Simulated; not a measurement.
**Pressure series in MoSe2**

The parent structure is MoSe₂ in the 2H-MoS2 type structure (space group P6_3/mmc, No. 194; a = 3.3049 Å, c = 13.0914 Å; layered, stacked along the Cartesian z axis).

Cell and atoms are relaxed at each pressure.

All numbers come from Kohn–Sham DFT with the r2SCAN+rVV10 functional, run with PAW and 500 eV plane waves, spin-orbit coupling left out, earlier PAW set.

```
change            volume per atom  band gap
----------------  ---------------  --------
base                     20.64 Å³   0.98 eV
pressure −1 GPa          21.32 Å³   1.10 eV
pressure 3 GPa           19.49 Å³         …
pressure 7 GPa           18.57 Å³   0.63 eV
pressure 15 GPa          17.34 Å³   0.39 eV
pressure 30 GPa          15.86 Å³      zero
pressure 50 GPa          14.55 Å³      zero
pressure 75 GPa                 …      zero
pressure 100 GPa         12.63 Å³      zero
```

Q: Some entries are withheld; estimate them.

A: 
- pressure 3 GPa, band gap: 0.79 eV
- pressure 75 GPa, volume per atom: 13.45 Å³

A case with no gap was solved on a k-mesh chosen for an insulator, which is coarse for it. Load acts through the strain it causes; cell and atoms are relaxed under it. Whether these cells are dynamically stable was not tested. Competing high-pressure phases were not computed. The final runs are not spin-polarised. Gaps under 0.05 eV, about the width of the smearing, are given as zero. A zero or small gap of MoSe2 under pressure 30 GPa and MoSe2 under pressure 50 GPa can be the functional's error rather than a property of the material.
